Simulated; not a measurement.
The starting structures come from a database of crystals and need not be the phases stable at ambient conditions.

 Where the default PAW files enter, the runs use the earlier of the program's two default sets.

Input:

```
Mg3Sb2
1.0
    4.57252     0.00000     0.00000
   -2.28626     3.95992     0.00000
    0.00000     0.00000     7.24475
Mg Sb
3 2
Cartesian
  0.00000   0.00000   0.00000
  0.00000   2.63994   2.65607
  2.28626   1.31998   4.58868
  0.00000   2.63994   5.59201
  2.28626   1.31998   1.65274
```

Space group of this cell: P-3m1. The cell is taken as given.

The numbers are results of r2SCAN (plane waves, PAW), not measurements.

The current runs along the normal of the first two printed vectors; no spin-orbit coupling. Scaled by the factor s: the length along the current (ions clamped). Meshes 12×12×4 and 12×12 across the current in all rows.

| s | mean pressure (GPa) | band gap on the k-mesh (eV) |
|---|---|---|
| 0.97 | 1.5 | 0.49 |
| 1.00 | -0.1 | 0.60 |
| 1.03 | -1.3 | ? |

**Question.** Take the slope of the band gap against ln s from the two given rows, extrapolate to s = 1.03, and say what the run there gives.

**Answer.** Slope = (0.49 − 0.60) / ln 0.97 = 3.61 eV. The line gives 0.60 + (3.61) × ln 1.03 = 0.71 eV. The run gives 0.72 eV, the same as the line to within the rounding of the gaps.
